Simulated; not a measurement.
# Effective masses and thermopower of CdSe under load (space group P6_3mc)

Given:

```
CELL_PARAMETERS angstrom
      4.20154     0.00000     0.00000
     -2.10077     3.63864     0.00000
      0.00000     0.00000     6.87080
ATOMIC_POSITIONS crystal
  Cd 0.33333 0.66667 0.99999
  Cd 0.66667 0.33333 0.49999
  Se 0.33333 0.66667 0.37501
  Se 0.66667 0.33333 0.87501
```

All values below come from PBE with spin-orbit coupling, rigid bands (plane waves, PAW). Condition of this run: hydrostatic pressure of 4.2 GPa (compression positive) (the target of the relaxation). Cell: cell and atoms relaxed with PBEsol, then loaded as said. The wurtzite structure is kept, though real CdSe turns to rock salt below this pressure.

```json
{
 "band_gap": "0.70 eV",
 "electron conductivity mass (300 K, dilute)": "0.087 (x), 0.087 (y), 0.081 (z) mₑ",
 "hole conductivity mass (300 K, dilute)": "0.75 (x), 0.75 (y), 1.13 (z) mₑ",
 "effective density of states N_c (300 K)": "5.8e17 cm⁻³",
 "effective density of states N_v (300 K)": "1.7e19 cm⁻³",
 "density_of_states_mass_electrons": "0.082 mₑ",
 "density_of_states_mass_holes": "0.77 mₑ",
 "Seebeck coefficient, n-type 1e19 cm⁻³, 300 K": "-57 μV/K",
 "best n-type power factor at 300 K for τ = 10 fs (best axis; densities from 1e16 to 1e21 cm⁻³ tried, whether or not they can be reached)": "1.10 μW/(cm·K²) at 3e18 cm⁻³",
 "Seebeck coefficient, p-type 1e19 cm⁻³, 300 K": "298 μV/K",
 "best p-type power factor at 300 K for τ = 10 fs (best axis; densities from 1e16 to 1e21 cm⁻³ tried, whether or not they can be reached)": "5.4 μW/(cm·K²) at 1e20 cm⁻³"
}
```

Rigid bands; masses and Seebeck coefficients take one relaxation time τ for all states and one kind of carrier; polarons and phonon drag are left out. Geometry: cell and atoms relaxed with PBEsol.
